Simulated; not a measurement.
Substrate model: Si(100) 2x1 dimer surface, one row of 4 dimers, 5 layers, bottom layer H-capped and fixed, every top atom capped by H; cell 7.7 x 15.3 Å; two neighbouring H replaced by OH; about 5 Å thick over the host's atoms, 24 atoms held; the lower dihydride is canted and the layers over it are shifted sideways by a few tenths of an Å, alike in all states. Method: PBE-D3(BJ) (plane waves to 420 eV, PAW). Sampling: 2x1x1 k points. The slab states were run without spin polarisation. No spin-orbit coupling. Slab thickness, cell and mesh are as stated and are not converged limits. Energies are static: no zero-point or thermal part. Each state was relaxed from one prepared geometry.

End state of this step: H2O attacks the fragment of TMI (once exchanged) and alkane forms. Atoms near the product:

```
atom    x (Å)   y (Å)   z (Å)
------  -----  ------  ------
Si(32)  9.357   8.299   7.662
Si(34)  4.115   8.318   7.614
H(60)   8.814  12.164   9.026
H(61)   4.621  12.152   9.014
O(62)   4.768   8.216   9.115
O(64)   8.824   8.219   9.234
H(65)   9.384   7.607   9.794
In(a0)  4.766   6.558  10.286
C(a5)   6.700  10.483  10.987
H(a6)   5.793  10.145  10.474
H(a7)   6.830  11.561  10.833
H(a8)   7.560   9.944  10.573
C(a9)   6.545   5.841  11.236
H(a10)  6.423   5.861  12.323
H(a11)  6.739   4.819  10.894
H(a12)  7.350   6.514  10.921
O(b0)   2.746   6.512  10.624
H(b1)   6.618  10.282  12.062
H(b2)   2.387   5.634  10.828
```

Q: What energy does it take to move CH4 into the gas, one a cell, with the surface relaxed behind it, and what are its closest contacts before it leaves?

A: 0.18 eV. Its closest contacts to the rest of the cell: H(a8)...O(64) 2.52 Å, H(a6)...O(62) 2.57 Å, H(a6)...H(61) 2.74 Å.

Here TMI is trimethylindium.
